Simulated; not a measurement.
A structure of (Al,Ga)N alloy cell Al3GaN4 (wurtzite start) off equilibrium:

```yaml
crystal:
  lattice:
    - [6.30135, 0.00000, 0.00000]
    - [0.00000, 5.45683, 0.00000]
    - [0.00000, 0.00000, 5.07052]
  atoms:
    - { symbol: Ga, position: [0.00000, 0.33126, 0.99727] }
    - { symbol: Al, position: [0.50000, 0.33478, 0.99929] }
    - { symbol: Al, position: [0.25249, 0.83366, 0.99861] }
    - { symbol: Al, position: [0.74751, 0.83366, 0.99861] }
    - { symbol: Al, position: [0.25249, 0.16634, 0.49861] }
    - { symbol: Al, position: [0.74751, 0.16634, 0.49861] }
    - { symbol: Al, position: [0.50000, 0.66522, 0.49929] }
    - { symbol: Ga, position: [0.00000, 0.66874, 0.49727] }
    - { symbol: N, position: [0.00000, 0.32460, 0.38447] }
    - { symbol: N, position: [0.50000, 0.33511, 0.37645] }
    - { symbol: N, position: [0.25715, 0.83693, 0.37465] }
    - { symbol: N, position: [0.74285, 0.83693, 0.37465] }
    - { symbol: N, position: [0.25715, 0.16307, 0.87465] }
    - { symbol: N, position: [0.74285, 0.16307, 0.87465] }
    - { symbol: N, position: [0.50000, 0.66489, 0.87645] }
    - { symbol: N, position: [0.00000, 0.67540, 0.88447] }
```

All values below come from PBE (plane waves to 420 eV, PAW). Spin–orbit coupling is left out. Its k-point mesh 3×4×4, Fermi–Dirac width 0.01 eV.

Question: What forces act on the atoms (eV/Å, in the order given), and what is the pressure?

Answer: 
| atom | Fx | Fy | Fz |
|---|---|---|---|
| Ga1 | 0.000 | -0.028 | -0.014 |
| Al2 | 0.000 | -0.046 | -0.098 |
| Al3 | 0.102 | 0.026 | -0.072 |
| Al4 | -0.102 | 0.026 | -0.072 |
| Al5 | 0.102 | -0.026 | -0.072 |
| Al6 | -0.102 | -0.026 | -0.072 |
| Al7 | 0.000 | 0.046 | -0.098 |
| Ga8 | 0.000 | 0.028 | -0.014 |
| N9 | 0.000 | -0.056 | 0.197 |
| N10 | 0.000 | -0.010 | 0.061 |
| N11 | -0.006 | 0.024 | -0.002 |
| N12 | 0.006 | 0.024 | -0.002 |
| N13 | -0.006 | -0.024 | -0.002 |
| N14 | 0.006 | -0.024 | -0.002 |
| N15 | 0.000 | 0.010 | 0.061 |
| N16 | 0.000 | 0.056 | 0.197 |

Pressure: 0.38 GPa.
